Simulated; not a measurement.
A stack in vacuum: Zr-slab (1×1) on MoS2 (1×1), started at parallel, shifted by (2/3,1/3) (MoS2 trigonal-prismatic (1H); facing atoms over hollows or bridges; layers strained to one cell); the local minimum reached from a spacing of 2.9 Å, and another start can end elsewhere.

Method: PBE+D3(BJ) (plane waves to 420 eV, PAW). No spin–orbit coupling; the runs are not spin-polarised. Its k-point mesh 15×15×1, Fermi–Dirac width 0.05 eV. A dipole correction is on.

Question: Predict its spacing, binding and band alignment.

Answer: The gap between facing atomic planes comes out as 1.95 Å and the step of the vacuum level across the stack (top less bottom) comes out as -0.63 eV. The in-plane strain of Zr-slab against the same thin slab relaxed alone is +0.1 % and the interaction energy of the frozen layers is -162.4 meV/Å². The interaction energy without the D3 term at this geometry comes out as -89.2 meV/Å² and the work functions of the lower and upper faces is 4.86 and 4.23 eV. The estimate of the barrier from a rigid shift of the sheet's edges is withheld, since binding this strong or this close can mix the sheet's bands with the metal's. The work function of the free Zr-slab face comes out as 4.25 eV and the electron barrier by the Schottky–Mott rule, from the layers frozen as in the stack is -0.05 eV.
